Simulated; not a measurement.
Structures of equal composition on the (100) surface of rock-salt TaC: Mg on all Ta sites of the second plane; Mg on all Ta sites of the top plane. The slabs share one bottom face, and each structure is named by its start. These are constructed structures in small cells; real faces may alloy, dewet or reconstruct in larger ones, and not all known structures of the face are among them. Slabs of about 11 Å with all that they carry, Fermi-Dirac smearing of 0.1 eV. Bottom of the slabs: a bare face, its two planes held. Relaxed from the named starts with such symmetry as they have, on meshes of like density; energies extrapolated to zero smearing; no spin-orbit coupling, no U. Spin-polarised runs, if any, are marked in brackets, and their order is one that fits the cell; the others ran without spin.

Host crystal: rock-salt TaC, a metal or without a clear band gap (PBE).

The numbers are results of r2SCAN, at the PBE geometry (plane waves to 500 eV, PAW), not measurements.

Task: Order them by energy per 1x1 cell (lowest first) at the level r2SCAN, at the PBE geometry.

Result: Mg on all Ta sites of the second plane (0.000 eV), Mg on all Ta sites of the top plane (0.389 eV)
